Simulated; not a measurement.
SrTiO$_{3}$ under load (space group Pm-3m), PBEsol, rigid bands run with an electronic-structure code. Condition of this run: hydrostatic pressure -2 GPa (the target of the relaxation). Band gap 1.83 eV, N_c = 8.08e19 cm⁻³ and N_v = 2.96e20 cm⁻³ at 300 K, conductivity masses of 0.631 mₑ (electrons) and 1.85 mₑ (holes). Take k_BT = 0.02585 eV.

Problem. A film of it is 3 nm thick. Estimate the confinement energies in an infinite well.

Solution. ħ²π²/(2m t²) = 0.376 eV·nm²/(m/mₑ × t²) gives 66.2 meV for electrons and 22.6 meV for holes, so the gap would widen to about 1.92 eV. Finite barriers and nonparabolic bands lower this, and with several valleys or bands the heaviest mass along the normal sets the lowest level, not this average.

Problem. Find the intrinsic carrier density and the intrinsic Fermi level.

Solution. n_i = √(N_c N_v) exp(−E_g/2k_BT) = 1.55e20 × exp(−35.39) = 6.6e4 cm⁻³. The level lies (k_BT/2) ln(N_v/N_c) = 17 meV from mid-gap (positive towards the conduction band). Each 0.1 eV added to the gap lowers n_i by a factor of 6.9.

Problem. What built-in voltage has an abrupt junction with N_A = 1e17 and N_D = 1e18 cm⁻³, all dopants ionised?

Solution. V_bi = E_g/e − (k_BT/e) ln(N_c N_v/(N_A N_D)) = 1.83 − 0.02585 × 12.38 = 1.51 V, for the computed gap.

Rigid bands with the computed gap; masses take one relaxation time for all states. Spin-orbit coupling is left out; where it splits the top of the valence band, N_v and the p-type Seebeck coefficient come out somewhat high without it.
